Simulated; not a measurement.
# What uniaxial stress, 3 GPa tension along x does to hypothetical zinc blende PbS

The reference is PbS in the zinc blende structure (space group F-43m, No. 216; a = 6.6478 Å; a hypothetical phase, not in the database extracts checked). Axes: x, y, z lie along the cube axes.

Perturbation: uniaxial stress, 3 GPa tension along x; all other stress components relax to zero.

All numbers come from Kohn–Sham DFT with the PBE functional, run with PAW and 420 eV plane waves, scalar-relativistic without spin-orbit coupling. Γ-centred 9×9×9 mesh, Fermi–Dirac width 0.05 eV.

```tsv
quantity	base	changed	shift
volume per atom	36.72 Å³	36.16 Å³	-0.566 Å³
space group	F-43m (No. 216)	I-4m2 (No. 119)	–
shortest interatomic distance	287.9 pm	290.4 pm	+2.5 pm
energy relative to the base (free energy F)	0 meV/atom	+39 meV/atom	+39 meV/atom
band gap	0.84 eV	0.34 eV	-0.50 eV
gap character	–	indirect, G–M (56 % along) → X	–
electron mass	1.8 mₑ along k, 0.37 mₑ across (at X)	1.6 mₑ along k, 0.43 mₑ across (at X)	–
strain response (xx, yy, zz)	–	(+17.11, −8.31, −8.31) %	–
```

Final structure:

```
PbS
1.0
    0.00000     3.04780     3.04780
    3.89249     0.00000     3.04780
    3.89249     3.04780     0.00000
S Pb
1 1
Cartesian
  5.83874   4.57170   4.57170
  0.00000   0.00000   0.00000
```

With Pb present, leaving out spin-orbit coupling can change the band edges. Masses are band curvatures over ±0.01 Å⁻¹ around the edge. Along k means along the line from Γ to the band edge. Beyond what the load breaks, stability against distortions was not tested. Under uniaxial stress, 3 GPa tension along x the cell changed shape strongly, but each atom keeps its four equally distant neighbours: it is a stretched zinc blende. Labels are those of the standard path for the cell's own space group; G is a point on the zone boundary, not Γ.
